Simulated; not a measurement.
The reference is CdS in the zinc blende structure (space group F-43m, No. 216).

```
CdS
1.0
    0.00000     2.96333     2.96333
    2.96333     0.00000     2.96333
    2.96333     2.96333     0.00000
Cd S
1 1
Direct
  0.00000   0.00000   0.00000
  0.25000   0.25000   0.25000
```

Cartesian axes are those of the cell as printed.

All numbers come from PBE, no SOC.

Modification: tensor shear ε_xy = +1.43 % (engineering shear γ = 0.0286); the atoms relax in the strained cell.

Task: Predict the stress tensor and what it implies for the stiffness.

Result: Stress of the strained cell less that of the base (GPa, compression positive):
```
  -0.01   -0.74    0.00
  -0.74   -0.01    0.00
   0.00    0.00   -0.01
```

Then −Δσ/γ with γ = 2ε = 0.0286 gives secant stiffness values (nonlinear terms included at this strain): C66 ≈ 26 GPa.

No phonon test of stability was made.
